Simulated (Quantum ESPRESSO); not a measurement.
**Worked example: self-consistent single point of SrTe (I4mm, 2 atoms in the cell) in Quantum ESPRESSO**

Computed with PBE, PSlibrary ultrasoft (PBE) pseudopotentials (plane waves; Quantum ESPRESSO 7.5).

This input was run:

```fortran
&control
 calculation = 'scf',
 prefix = 'SrTe',
 outdir = './out',
 pseudo_dir = './',
 tprnfor = .true.,
 tstress = .true.,
/
&system
 ibrav = 0,
 nat = 2,
 ntyp = 2,
 ecutwfc = 45,
 ecutrho = 315,
 occupations = 'smearing',
 smearing = 'fd',
 degauss = 0.0036749,
/
&electrons
 conv_thr = 1.0d-8,
 mixing_beta = 0.4,
/
ATOMIC_SPECIES
Sr    87.6200  Sr.pbe-spn-rrkjus_psl.1.0.0.UPF
Te   127.6000  Te.pbe-n-rrkjus_psl.1.0.0.UPF
ATOMIC_POSITIONS crystal
Sr    0.0074850000    0.0074850000   -0.0074850000
Te    0.5000000000    0.5000000000    0.5000000000
K_POINTS automatic
3 3 3  0 0 0
CELL_PARAMETERS angstrom
   0.0000000000     3.3399900000     3.3399900000
   3.3399900000     0.0000000000     3.3399900000
   3.3399900000     3.3399900000     0.0000000000
```

Output, abridged:

```
     file Te.pbe-n-rrkjus_psl.1.0.0.UPF: wavefunction(s)  5S renormalized
     Message from routine setup:
     using ibrav=0 with symmetry is DISCOURAGED, use correct ibrav instead
     G-vector sticks info
     --------------------
     sticks:   dense  smooth     PW     G-vecs:    dense   smooth      PW
     Sum        1735     979    283                47447    20395    3119

     bravais-lattice index     =            0
     lattice parameter (alat)  =       8.9260  a.u.
     unit-cell volume          =     502.8774 (a.u.)^3
     number of atoms/cell      =            2
     number of atomic types    =            2
     number of electrons       =        16.00
     number of Kohn-Sham states=           12
     kinetic-energy cutoff     =      45.0000  Ry
     charge density cutoff     =     315.0000  Ry
     scf convergence threshold =      1.0E-08
     mixing beta               =       0.4000
     number of iterations used =            8  plain     mixing
     Exchange-correlation= PBE
                           (   1   4   3   4   0   0   0)

     crystal axes: (cart. coord. in units of alat)
               a(1) = (   0.000000   0.707107   0.707107 )
               a(2) = (   0.707107   0.000000   0.707107 )
               a(3) = (   0.707107   0.707107   0.000000 )

     reciprocal axes: (cart. coord. in units 2 pi/alat)
               b(1) = ( -0.707107  0.707107  0.707107 )
               b(2) = (  0.707107 -0.707107  0.707107 )
               b(3) = (  0.707107  0.707107 -0.707107 )

     ./Sr.pbe-spn-rrkjus_psl.1.0.0.UPF
     Pseudo is Ultrasoft + core correction, Zval = 10.0
     Using radial grid of 1221 points,  6 beta functions with:
     Q(r) pseudized with 0 coefficients

     ./Te.pbe-n-rrkjus_psl.1.0.0.UPF
     Pseudo is Ultrasoft + core correction, Zval =  6.0
     Using radial grid of 1245 points,  6 beta functions with:
     Q(r) pseudized with 0 coefficients

     atomic species   valence    mass     pseudopotential
     Sr               10.00    87.62000     Sr( 1.00)
     Te                6.00   127.60000     Te( 1.00)

      8 Sym. Ops. (no inversion) found

   Cartesian axes

     site n.     atom                  positions (alat units)
         1        Sr     tau(   1) = (   0.0000000   0.0000000   0.0105854  )
         2        Te     tau(   2) = (   0.7071068   0.7071068   0.7071068  )

     number of k points=     6  Fermi-Dirac smearing, width (Ry)=  0.0037
                       cart. coord. in units 2pi/alat
        k(    1) = (   0.0000000   0.0000000   0.0000000), wk =   0.0740741
        k(    2) = (   0.2357023   0.2357023  -0.2357023), wk =   0.5925926
        k(    3) = (   0.4714045   0.0000000   0.0000000), wk =   0.2962963
        k(    4) = (  -0.0000000  -0.4714045   0.4714045), wk =   0.5925926
        k(    5) = (   0.0000000   0.0000000   0.4714045), wk =   0.1481481
        k(    6) = (   0.4714045   0.4714045  -0.0000000), wk =   0.2962963

     Dense  grid:    47447 G-vectors     FFT dimensions: (  54,  54,  54)

     Smooth grid:    20395 G-vectors     FFT dimensions: (  40,  40,  40)

     Initial potential from superposition of free atoms

     starting charge      15.9924, renormalised to      16.0000

     Self-consistent Calculation

     iteration #  1     ecut=    45.00 Ry     beta= 0.40
     Davidson diagonalization with overlap
     ethr =  1.00E-02,  avg # of iterations =  9.0

     Threshold (ethr) on eigenvalues was too large:
     Diagonalizing with lowered threshold

     Davidson diagonalization with overlap
     ethr =  2.73E-04,  avg # of iterations =  4.3

     total energy              =     -98.95994706 Ry
     estimated scf accuracy    <       0.04248949 Ry

     iteration #  2     ecut=    45.00 Ry     beta= 0.40
     Davidson diagonalization with overlap
     ethr =  2.66E-04,  avg # of iterations =  2.0

     total energy              =     -98.96476649 Ry
     estimated scf accuracy    <       0.00546415 Ry

     iteration #  3     ecut=    45.00 Ry     beta= 0.40
     Davidson diagonalization with overlap
     ethr =  3.42E-05,  avg # of iterations =  5.0

     total energy              =     -98.96605556 Ry
     estimated scf accuracy    <       0.00090749 Ry

   [... 5 blocks of this kind left out ...]

     iteration #  9     ecut=    45.00 Ry     beta= 0.40
     Davidson diagonalization with overlap
     ethr =  1.53E-10,  avg # of iterations =  3.3

     total energy              =     -98.96627087 Ry
     estimated scf accuracy    <       0.00000004 Ry

     iteration # 10     ecut=    45.00 Ry     beta= 0.40
     Davidson diagonalization with overlap
     ethr =  1.53E-10,  avg # of iterations =  2.0

     End of self-consistent calculation

          k = 0.0000 0.0000 0.0000 (  2637 PWs)   bands (ev):

   -29.2607 -11.2518 -11.2513 -11.2513  -4.4913   5.4463   5.4471   5.4471
     8.2447   8.7025   8.7061   8.7061

          k = 0.2357 0.2357-0.2357 (  2551 PWs)   bands (ev):

   -29.2576 -11.3441 -11.2560 -11.2556  -4.0349   3.1413   4.5669   4.5676
     8.8313   9.9241   9.9242  11.0696

   [... 4 blocks of this kind left out ...]

     the Fermi energy is     6.4180 ev

!    total energy              =     -98.96627087 Ry
     estimated scf accuracy    <          5.2E-09 Ry
     smearing contrib. (-TS)   =      -0.00000000 Ry
     internal energy E=F+TS    =     -98.96627087 Ry

     The total energy is F=E-TS. E is the sum of the following terms:
     one-electron contribution =     -18.22708197 Ry
     hartree contribution      =      14.04204184 Ry
     xc contribution           =     -35.03054190 Ry
     ewald contribution        =     -59.75068883 Ry

     convergence has been achieved in  10 iterations

     Forces acting on atoms (cartesian axes, Ry/au):

     atom    1 type  1   force =     0.00000000    0.00000000   -0.00424701
     atom    2 type  2   force =     0.00000000    0.00000000    0.00424701

     Total force =     0.006006     Total SCF correction =     0.000017

          total   stress  (Ry/bohr**3)                   (kbar)     P=       10.10
   0.00006648   0.00000000   0.00000000            9.78        0.00        0.00
   0.00000000   0.00006648   0.00000000            0.00        9.78        0.00
   0.00000000   0.00000000   0.00007306            0.00        0.00       10.75

   JOB DONE.
```

The run converged in 10 iterations.

The starting cell has typed, rounded lattice constants, without a prior relaxation at this level. Its lattice was rescaled by up to half a per cent. One atom was moved a little off its site on purpose.
